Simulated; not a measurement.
For BaO₂ (I4/mmm, No. 139), PBE-D3(BJ) (PAW) gives:

- lattice parameter a: 3.808 Å
- lattice parameter c: 6.848 Å

What does HSE06 (plane waves, PAW) give for the same quantities?


- lattice constant a: 3.805 Å (drops by 0.1 %)
- lattice parameter c: 6.861 Å (goes up by 0.2 %)

Changes are worked out from the printed values.

Unless a cell is named, each level is at its own relaxed cell (PBE-D3(BJ) 16.55, HSE06 16.55 Å³/atom).

The program's density-functional and Hartree–Fock values are scalar-relativistic unless marked +SOC, with PAW data made under PBE.
